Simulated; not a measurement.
Defect migration in WN (P-6m2): Al-vacancy pair (Al on one host W site, one W site vacant), neutral cell. The step: the Al atom itself jumps into the vacancy (Al-vacancy distance between ideal sites 2.87 Å throughout); the atom moves 2.32 Å along (0.00, 0.81, 0.00) of the unit cell; the moving atom starts with neighbours 2 N at 2.07, 2 N at 2.18, 2 N at 2.34 Å and ends with 2 N at 2.07, 2 N at 2.18, 2 N at 2.34 Å. DFT values are from the program (plane-wave PAW, 420 eV unless said) in a cell of 54 host sites, spin-restricted, static, with no finite-size correction. The host's phase is taken as given; its stability against other phases was not computed. Forms of the defect that were not tried may lie lower. For the PBE band: the program found a first-order saddle point.

| Level | Forward barrier (eV) | Cost of the band or of the saddle's single point |
|---|---|---|
| CHGNet universal potential (has no charge state), its own band | 0.32 | - |
| PBE, a 2×2×2 k-point mesh shifted by half a step along c, band relaxed | 0.42 | around 100 core-minutes (rough) |
| PBE, a 4×4×3 k-point mesh shifted by half a step along c, same geometries | 0.40 | very roughly 9 core-minutes |
| r2SCAN at 500 eV, a 2×2×2 k-point mesh shifted by half a step along c, same geometries | 0.28 | roughly 4 core-minutes |

The program is an electronic-structure code.
